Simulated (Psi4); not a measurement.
Psi4 1.11, M06-L/def2-tzvp: Se(I)(Et) (CC[Se]I), 9 atoms. The geometry is a generated start, not checked to be a minimum at this level.

| Property | Result |
|---|---|
| task | gradient |
| method | m06-l |
| basis | def2-tzvp |
| memory | 7 GB |
| scf_type | df (default) |
| guess | auto, which took SAD (default) |
| diis_max_vecs | 10 (default) |
| scf_initial_accelerator | adiis (default) |
| e_convergence | 1e-08 (default) |
| d_convergence | 1e-08 (default) |
| effective core potentials | those of the basis set, past Kr |
| basis functions (reference run) | 190 |
| grid points (reference run) | 1623606 |

```xyz
9

Se     0.4634     0.8849     1.7598
I      2.1753     2.0911     0.4375
C      0.0418    -0.5736     0.4958
C     -0.6365    -0.1023    -0.7716
H     -0.6051    -1.2308     1.0810
H      0.9764    -1.0959     0.2833
H      0.0405     0.5188    -1.3605
H     -1.5360     0.4730    -0.5483
H     -0.9198    -0.9652    -1.3770
```
Charge 0, spin multiplicity 1.

The reference run has dft_radial_points = 200, dft_spherical_points = 974, dft_pruning_scheme = none (default); it is not itself proven converged. Single runs; times are not shown.

Settings tried, all else as in the reference:
- dft_radial_points = 25, dft_spherical_points = 50
- dft_radial_points = 75 (default), dft_spherical_points = 434
- dft_radial_points = 99, dft_spherical_points = 590
- dft_radial_points = 99, dft_spherical_points = 590, dft_pruning_scheme = robust
- dft_radial_points = 75 (default), dft_spherical_points = 302 (default), dft_pruning_scheme = robust
- dft_radial_points = 150, dft_spherical_points = 770
- dft_radial_points = 75 (default), dft_spherical_points = 302 (default), dft_pruning_scheme = treutler
- dft_radial_points = 50, dft_spherical_points = 194
- dft_radial_points = 99, dft_spherical_points = 590, dft_pruning_scheme = treutler
- dft_radial_points = 75 (default), dft_spherical_points = 302 (default)
- dft_radial_points = 35, dft_spherical_points = 110

Task: Sort the settings: which keep to the reference within 1.0 meV/atom in energy, 10 meV/Å in forces (largest component), and which don't?

Result: Within it: dft_radial_points = 150, dft_spherical_points = 770; dft_radial_points = 99, dft_spherical_points = 590, dft_pruning_scheme = robust; dft_radial_points = 99, dft_spherical_points = 590. Outside: dft_radial_points = 75 (default), dft_spherical_points = 302 (default); dft_radial_points = 75 (default), dft_spherical_points = 302 (default), dft_pruning_scheme = robust; dft_radial_points = 75 (default), dft_spherical_points = 434; dft_radial_points = 75 (default), dft_spherical_points = 302 (default), dft_pruning_scheme = treutler; dft_radial_points = 99, dft_spherical_points = 590, dft_pruning_scheme = treutler; dft_radial_points = 50, dft_spherical_points = 194; dft_radial_points = 35, dft_spherical_points = 110; dft_radial_points = 25, dft_spherical_points = 50.

```tsv
setting	grid points	energy against the reference	difference in forces (largest component)
the reference	1623606	—	—
dft_radial_points = 150, dft_spherical_points = 770	968824	−0.029 meV/atom	0.95 meV/Å
dft_radial_points = 99, dft_spherical_points = 590, dft_pruning_scheme = robust	359585	+0.047 meV/atom	2.7 meV/Å
dft_radial_points = 99, dft_spherical_points = 590	491599	+0.047 meV/atom	2.7 meV/Å
dft_radial_points = 75 (default), dft_spherical_points = 302 (default)	191985	+2.2 meV/atom	40 meV/Å
dft_radial_points = 75 (default), dft_spherical_points = 302 (default), dft_pruning_scheme = robust	137959	+2.2 meV/atom	41 meV/Å
dft_radial_points = 75 (default), dft_spherical_points = 434	275496	+2.4 meV/atom	42 meV/Å
dft_radial_points = 75 (default), dft_spherical_points = 302 (default), dft_pruning_scheme = treutler	114727	+0.36 meV/atom	53 meV/Å
dft_radial_points = 99, dft_spherical_points = 590, dft_pruning_scheme = treutler	281057	−1.8 meV/atom	53 meV/Å
dft_radial_points = 50, dft_spherical_points = 194	83513	+22 meV/atom	630 meV/Å
dft_radial_points = 35, dft_spherical_points = 110	33241	−37 meV/atom	740 meV/Å
dft_radial_points = 25, dft_spherical_points = 50	10807	+7.0 meV/atom	1800 meV/Å
```

Total energies are compared; such shifts often cancel in part in energy differences. The gradients leave out the derivatives of the grid weights. The tolerance is a choice made for this comparison.
